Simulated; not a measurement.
**Pulling apart rock-salt MgO on a (110) plane**

A periodic column of 16 atoms of rock-salt MgO on a (110) plane, 12.0 Å high with a cross-section of 12.79 Å², is opened rigidly by δ between two planes (MgO and MgO) that lie 1.50 Å apart in the crystal; no atom relaxes. E is the energy per area over the closed crystal. It reaches 4.56 J/m² at δ = 3.5 Å and 4.618 J/m² at 7 Å, which is taken as W, the work of separation into unrelaxed faces. Rose's binding relation, made for metals, has E = W·[1 - (1 + t)·exp(-t)] with t = δ/λ, so each row gives a t, and t should be a line through zero in δ. At large t a small error in W moves t much: 1 % in W is about 0.05 at t = 3. All values below come from PBE (plane waves to 420 eV, PAW). All rows share a 9×7×3 k mesh and Fermi-Dirac smearing of 0.05 eV (energies taken to zero smearing), without spin polarisation or spin-orbit coupling.

```csv
δ (Å),t,E (J/m²)
0.30,0.54,0.470
0.45,0.81,0.901
0.60,1.09,1.366
0.80,1.46,1.972
1.00,1.83,2.515
1.70,?,?
```

Using a straight line, estimate the missing t at δ = 1.70 from the other rows, showing the fit.

With u = δ - 0.63, the rows have u = -0.33000, -0.18000, -0.03000, 0.17000, 0.37000. Means: u 0, t 1.146. About the means, the sum of products is 0.56860 and the sum of squares of u is 0.30800; the slope is their ratio. Least squares gives t = 1.146 + 1.846·u. Residuals (row less fit): 0.003, -0.004, -0.001, 0.000, 0.001; standard error 0.003 (degrees of freedom: 3). The slope gives λ = 0.54 Å, and the line's value at δ = 0 is -0.02, where the relation has zero. The relation's largest opening stress is W/(e·λ) = 4.618/(2.718 × 0.54) × 10 = 31 GPa; the steepest step between computed openings has 31 GPa. At the withheld row, u = 1.07000, so t = 1.146 + 1.846 × 1.07000 = 3.121. The calculation gives 3.12, which the fit meets to the printed digits. The row lies outside the fitted rows, so this is an extrapolation.

 Openings of 0.15, 1.3, 2.2 and 2.8 Å were run too and aren't shown. Only series are tabulated where E rises all the way to W of 0.6 J/m² or more and the shown t lie near a line through zero, so the table doesn't show how often the relation holds.

In energy, the predicted t means E = 4.618 × [1 - (1 + 3.12)·exp(-3.12)] = 3.78 J/m², against 3.78 J/m² from the run.

Each row is one calculation, so residuals can be the form's limits or numerical noise.
